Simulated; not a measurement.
## ScBi: pressure series

Start from ScBi in the rock salt structure (space group Fm-3m, No. 225; a cell from a computed database, its experimental status unchecked).

```cif
data_Bi4Sc4
_chemical_formula_sum 'Sc4 Bi4'
_space_group_name_H-M_alt 'Fm-3m'
_space_group_IT_number 225
_space_group_name_Hall '-F 4 2 3'
_cell_length_a 6.01043
_cell_length_b 6.01043
_cell_length_c 6.01043
_cell_angle_alpha 90.000
_cell_angle_beta 90.000
_cell_angle_gamma 90.000
loop_
_atom_site_label
_atom_site_type_symbol
_atom_site_symmetry_multiplicity
_atom_site_Wyckoff_symbol
_atom_site_fract_x
_atom_site_fract_y
_atom_site_fract_z
_atom_site_occupancy
Sc1 Sc 4 b 0.50000 0.50000 0.50000 1
Bi1 Bi 4 a 0.00000 0.00000 0.00000 1
```
(The calculation used a cell of 2 atoms; values per cell refer to that cell.)

Cell and atoms are relaxed at each pressure.

The values are results of r2SCAN, PAW, 500 eV (no SOC), not measurements.

Notes on the quantities. enthalpy: H = E + PV relative to the base's energy.

| change | shortest interatomic distance | enthalpy | density |
|---|---|---|---|
| base | 300.5 pm | – | 7.77 g/cm³ |
| pressure −2 GPa | 304.0 pm | -0.34 eV/atom | 7.51 g/cm³ |
| pressure −1 GPa | 302.2 pm | -0.17 eV/atom | 7.64 g/cm³ |
| pressure 0.9 GPa | 299.2 pm | +0.15 eV/atom | 7.87 g/cm³ |
| pressure 2.1 GPa | 297.4 pm | +0.35 eV/atom | 8.01 g/cm³ |
| pressure 4.5 GPa | 294.3 pm | +0.74 eV/atom | 8.27 g/cm³ |
| pressure 9 GPa | 289.5 pm | +1.44 eV/atom | 8.69 g/cm³ |
| pressure 15 GPa | 284.2 pm | +2.32 eV/atom | 9.18 g/cm³ |
| pressure 22.5 GPa | 278.9 pm | +3.36 eV/atom | 9.72 g/cm³ |
| pressure 30 GPa | 274.5 pm | +4.35 eV/atom | 10.19 g/cm³ |

Load acts through the strain it causes; cell and atoms are relaxed under it. No phonon test of stability was made. No other phases were tried under pressure. All final runs are without spin polarisation.
